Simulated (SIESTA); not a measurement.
A self-consistent single point of MnO2 (P4_2/mnm, 6 atoms in the cell) with SIESTA.

Level of theory: GGA PBE, numerical atomic orbitals DZP, PseudoDojo PBE standard norm-conserving potentials (rewritten from UPF to PSML) run with SIESTA.

The change in words: lattice scaled by 0.98. Reference geometry:
```xyz
6
Lattice="4.4444 0.0000 0.0000 0.0000 4.4444 0.0000 0.0000 0.0000 2.8958" Properties=species:S:1:pos:R:3 pbc="T T T"
Mn     0.0000     0.0000     0.0000
Mn     2.2222     2.2222     1.4479
O      1.3552     1.3552     0.0000
O      3.0892     3.0892     0.0000
O      0.8670     3.5774     1.4479
O      3.5774     0.8670     1.4479
```
Moments meant for the start (each program seeds them in its own way; μB, in the order of the atoms Mn Mn O O O O): 4.0 4.0 0.0 0.0 0.0 0.0.

Reference input (self-consistent single point, DFT, GGA PBE, numerical atomic orbitals DZP, PseudoDojo PBE standard norm-conserving potentials (rewritten from UPF to PSML)): XC.functional = GGA; XC.authors = PBE; potentials = PseudoDojo PBE standard; PAO.BasisSize = DZP; PAO.EnergyShift = 0.005 Ry; MeshCutoff = 350 Ry; kgrid.MonkhorstPack = 5 5 7; OccupationFunction = MP; OccupationMPOrder = 0; ElectronicTemperature = 0.272 eV; Spin = polarized; DM.InitSpin = [1 +4.00, 2 +4.00, 3 +0.00, 4 +0.00, 5 +0.00, 6 +0.00]. This run's input differs from it in these lines:

```diff
@@ -12,5 +12,5 @@
 %block LatticeVectors
-     8.398744142    0.000000000    0.000000000
-     0.000000000    8.398744142    0.000000000
-     0.000000000    0.000000000    5.472176315
+     8.230770166    0.000000000    0.000000000
+     0.000000000    8.230770166    0.000000000
+     0.000000000    0.000000000    5.362732827
 %endblock LatticeVectors
```

The program printed (abridged):

```
        iscf     Eharris(eV)        E_KS(eV)     FreeEng(eV)     dDmax    Ef(eV) dHmax(eV)
   scf:    1    -7596.016244    -7689.501600    -7689.509140  0.888859 -2.554229 23.928514
     spin moment: {S} , |S| = {        0.0        0.0    6.00000 }     6.00000
   scf:    2    -7726.360508    -7709.407589    -7709.419177  0.209666 -3.981677 16.072163
     spin moment: {S} , |S| = {        0.0        0.0    6.00000 }     6.00000
   scf:    3    -7680.303159    -7716.338463    -7716.496489  0.339182 -5.818411 11.173236
     spin moment: {S} , |S| = {        0.0        0.0    5.47519 }     5.47519
   [... lines left out ...]
     spin moment: {S} , |S| = {        0.0        0.0    5.86530 }     5.86530
   scf:   13    -7726.057782    -7726.057810    -7726.109740  0.000139 -5.542847  0.004604
     spin moment: {S} , |S| = {        0.0        0.0    5.86492 }     5.86492
   scf:   14    -7726.057532    -7726.057672    -7726.109746  0.000183 -5.543176  0.001087
     spin moment: {S} , |S| = {        0.0        0.0    5.86447 }     5.86447
   scf:   15    -7726.057637    -7726.057655    -7726.109746  0.000033 -5.543160  0.000563
     spin moment: {S} , |S| = {        0.0        0.0    5.86439 }     5.86439
SCF Convergence by DM+H criterion
max |DM_out - DM_in|         :     0.0000331590
max |H_out - H_in|      (eV) :     0.0005634606
SCF cycle converged after 15 iterations

Using DM_out to compute the final energy and forces

siesta: E_KS(eV) =            -7726.0577

siesta: E_KS - E_eggbox =     -7726.0577

siesta: Atomic forces (eV/Ang):
     1   -0.000000    0.000000   -0.000000
     2    0.000000    0.000000   -0.000000
     3   -0.151019   -0.151019    0.000000
     4    0.151019    0.151019    0.000000
     5    0.151019   -0.151019    0.000000
     6   -0.151019    0.151019    0.000000
   Tot   -0.000000    0.000000   -0.000000
   Max    0.151019
   Res    0.100679    sqrt( Sum f_i^2 / 3N )
   Max    0.151019    constrained

   [... lines left out ...]
siesta: FreeEng =     -7726.109746
siesta: Cell volume =         53.835718 Ang**3
siesta:         166.41480381        169.28169565  kBar
   [... lines left out ...]

mulliken: Qtot =       24.068

Mulliken Atomic Populations:
Atom #   charge [q] valence [e]      Sz [e]  Species
     1     1.108633   13.891367    2.729279  Mn
     2     1.108633   13.891367    2.729279  Mn
     3    -0.554317    6.554317    0.101458  O
     4    -0.554317    6.554317    0.101458  O
     5    -0.554317    6.554317    0.101458  O
     6    -0.554317    6.554317    0.101458  O
 Total    -0.000000                5.864391
```

The run converged in 15 iterations. Against the reference run the free energy rises by 30.7 meV/atom, the pressure goes from 1.58 to 16.64 GPa, the largest force goes from 0.057 to 0.214 eV/Å and the size of the net moment moves little (1.00 to 0.98 μB/atom).

The starting cell comes from a database of computed structures (which also holds hypothetical and non-ambient phases and stackings), without a prior relaxation at this level. Its lattice was rescaled by a random factor within 2.5 % of one. For this run, on top of that: lattice scaled by 0.98. The magnetic order is ferromagnetic, as set at the start; rutile MnO2 is in reality a helical antiferromagnet, and no antiferromagnetic order was run here. Values carry the incompleteness of an atom-centred basis. With a pressure of about 17 GPa the cell is away from its equilibrium volume at this level.
